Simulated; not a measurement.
For ZnS (P3m1, No. 156, 32 atoms in the cell; start mp-556775; a measured phase of this formula has another space group), PBE (plane waves, PAW) gives:

| Quantity | Result |
|---|---|
| lattice constant a | 3.847 Å |
| lattice parameter c | 50.342 Å |
| cohesive energy | 2.90 eV/atom |

Q: What does r²SCAN+rVV10 (plane waves, PAW) give for the same quantities?

A: 
- lattice constant a: 3.794 Å (falls by 1.4 %)
- lattice parameter c: 49.666 Å (shrinks by 1.3 %)
- cohesive energy: 3.35 eV/atom (rises by 0.45 eV/atom)

Changes are worked out from the printed values.

Unless a cell is named, each level is at its own relaxed cell.

Caveats: the relaxation could not lower the start's symmetry, so the cell can be a saddle point above a distorted one (PBE, r²SCAN+rVV10). The program's density-functional and Hartree–Fock values are scalar-relativistic unless marked +SOC, with PAW data made under PBE.

A start named mp-… is a Materials Project structure, which need not be a measured phase.
